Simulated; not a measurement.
BaAl4 (I4/mmm, No. 139) was calculated with r²SCAN+rVV10 (plane waves, PAW).

Numerical settings: plane-wave cutoff 560 eV, 18×18×18 k mesh, Fermi–Dirac smearing 0.05 eV, scalar-relativistic PAW data made under PBE.

The cell is scaled about its equilibrium volume:

Shape and atoms are relaxed at each volume.

```json
[
 {"V (Å³/atom)": "22.487", "P (GPa)": "2.47", "c (Å)": "11.180", "a (Å)": "4.485"},
 {"V (Å³/atom)": "22.955", "P (GPa)": "1.18", "c (Å)": "11.241", "a (Å)": "4.519"},
 {"V (Å³/atom)": "23.424", "P (GPa)": "0.01", "c (Å)": "11.301", "a (Å)": "4.553"},
 {"V (Å³/atom)": "23.892", "P (GPa)": "-1.05", "c (Å)": "11.363", "a (Å)": "4.585"},
 {"V (Å³/atom)": "24.361", "P (GPa)": "-2.01", "c (Å)": "11.424", "a (Å)": "4.618"}
]
```

Note: the bulk modulus comes from volumes at which shape and atoms were relaxed.

The program is an electronic-structure code.
